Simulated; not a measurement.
Na interstitial in zinc-blende BN (the name describes the start): one set of geometries, relaxed with PBE, evaluated (PAW, plane waves to 420 eV, 500 eV under r2SCAN) with PBE, r2SCAN.

Cell and caveats: 64-site cell; 2×2×2 shifted k-points; start: void with 4N nearest; charged states image-corrected; finite-size errors of tenths of an eV; relaxed from one start, so a lower configuration may exist; flagged in the runs: a doubtful potential alignment.

```
quantity                                        PBE  r2SCAN
--------------------------------------------  -----  ------
host gap (eV)                                  4.46    4.99
ε(+1/0) above the VBM (eV)                     3.88    4.13
neutral formation energy against bcc Na (eV)  16.37   16.25
largest moment on one atom at charge 0 (μB)    0.19    0.21
```

PBE narrows the gap by 0.53 eV against r2SCAN, the highest level run, and puts the level shown 0.25 eV lower above the valence-band maximum (from the rounded values).

The program is a code for electronic structure.
